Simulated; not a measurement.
Worked example: self-consistent single point of RbMnCuS2 (Imm2, 5 atoms in the cell) in the unnamed code.

Computed with LDA (PW92), default PAW files made with PBE (plane waves; the unnamed code).

```
CELL_PARAMETERS angstrom
     -1.99133     1.99133     6.82702
      1.99133    -1.99133     6.82702
      1.99133     1.99133    -6.82702
ATOMIC_POSITIONS crystal
  Rb 0.00366 0.00366 0.00000
  Mn 0.25000 0.75000 0.50000
  Cu 0.75000 0.25000 0.50000
  S  0.64997 0.64997 0.00000
  S  0.35003 0.35003 0.00000
```
Moments meant for the start (each program seeds them in its own way; μB, in the order of the atoms Rb Mn Cu S S): 0.0 4.0 0.0 0.0 0.0.

Reference input (self-consistent single point, DFT, LDA (PW92), plane waves, default PAW files made with PBE): basis.ecutwfc = 420 eV; kpoints.mp_grid.grid = 5 5 5; hamiltonian.xc = lda; hamiltonian.pseudopotentials = {kind: paw} (the program's default PAW files); magnetization.spin_polarized = true; scf.occupations.method = fermi_dirac; scf.occupations.width = 0.05 eV. This run's input differs from it in these lines:

Unnamed-code input:
```diff
@@ -15,3 +15,3 @@
   mp_grid:
-    grid: [5, 5, 5]
+    grid: [11, 11, 11]
 hamiltonian:
```

Output, abridged:

```
SCF iter   1: F=—  HF=-15310.382830 eV  |F-HF|=—  |Δ(HF+E_count)|=         —  Δρ=6.30e-2 (↑4.01e-2 ↓6.30e-2)  dr2=9.60e0  dr2_m=5.44e-1  M=4.961 μB ∫|m|=4.962 μB  β_m=0.30  ethr=3.10e-3  ⟨swp⟩=7.3  Hψ=67148  notcnv=0
Mixer restart at iter 1: flushing history
all-band conjugate gradients solve this SCF's bands
preconditioner: auto → Kerker (q_TF=auto, 2.437 Å⁻¹)
spin=Collinear: Kerker preconditioning applied to the charge; magnetization (m = ρ↑ − ρ↓) channel mixes plain (no charge-response kernel on spin).
   [... lines left out ...]
SCF iter  13: F=—  HF=-15309.949459 eV  |F-HF|=—  |Δ(HF+E_count)|=   3.38e-8  Δρ=1.19e-6 (↑1.02e-6 ↓1.19e-6)  dr2=6.54e-9  dr2_m=4.02e-11  M=4.991 μB ∫|m|=4.999 μB  β_m=0.98  ethr=3.96e-10  ⟨swp⟩=2.1  Hψ=21304  notcnv=0  defer=875
SCF iter  14: F=-15309.949459 eV  HF=-15309.949459 eV  |F-HF|=3.06e-10  |Δ(HF+E_count)|=   3.90e-9  Δρ=4.52e-7 (↑2.56e-7 ↓4.52e-7)  dr2=5.96e-10  dr2_m=1.55e-11  M=4.991 μB ∫|m|=4.999 μB  ethr=1.19e-11  ⟨swp⟩=9.2  Hψ=66232  notcnv=0
SCF 1 converged in 14 iterations: F = -15309.949459 eV  dr2 = 5.96e-10
Magnetization: 4.9906 μB (29.9953 up, 25.0047 down)
Absolute magnetization: 4.9988 μB (∫|ρ↑−ρ↓|, with the PAW one-centre terms)
Spin contamination: 0.0131 ħ² per cell (⟨S²⟩ above its minimum at these occupations)
Per-site moments (μB) at R_I (Å): [(0.019912415031541147, 1.4242639121900538), (3.8834850579709275, 0.9960686073700528), (0.1640589874314729, 0.9960686073700528), (0.13336612163638215, 0.9960686073700528), (0.13536675892538846, 0.996068607370053)]
Free energy (F): -15309.949459 eV
Internal energy: -15309.947478 eV  (E = F + TS)
E sigma→0 (E₀):  -15309.948468 eV
Entropy (-TS):   -0.001981 eV (-0.396 meV/atom)
Fermi energy:    8.214972 eV
--- Forces (eV/Å), atoms counted from 1 ---
  atom   1  Rb    -0.00000000     0.00000000    -0.06785471
   [... lines left out ...]
  atom   5  S     -0.00000000     0.00000000    -0.46787131
--- Stress (GPa, compression-positive) ---
       -5.223146      -0.000000      -0.000000
       -0.000000      -5.251446      -0.000000
       -0.000000      -0.000000      -4.246696
  P = ⅓ Tr σ = -4.9071 GPa (-49.071 kbar)
  The stress holds the Pulay correction. Without it, at fixed plane waves, as pw.x and ABINIT print it: P = -4.9321 GPa
```

The run converged in 14 iterations. Against the reference run the free energy falls by 1.2 meV/atom, the pressure stays at -4.91 GPa, the largest force moves little (0.473 to 0.475 eV/Å) and the size of the net moment stays at 1.00 μB/atom.

The starting cell comes from a database of computed structures (which also holds hypothetical and non-ambient phases and stackings), without a prior relaxation at this level. Its lattice was rescaled by up to half a per cent. One atom was moved a little off its site on purpose. With one magnetic atom in the cell only a parallel order is possible. With a pressure of about -5 GPa the cell is away from its equilibrium volume at this level. The unnamed code's pressure includes its estimate of the finite-basis (Pulay) stress.

Cost on one core of a shared machine: roughly 4 min.
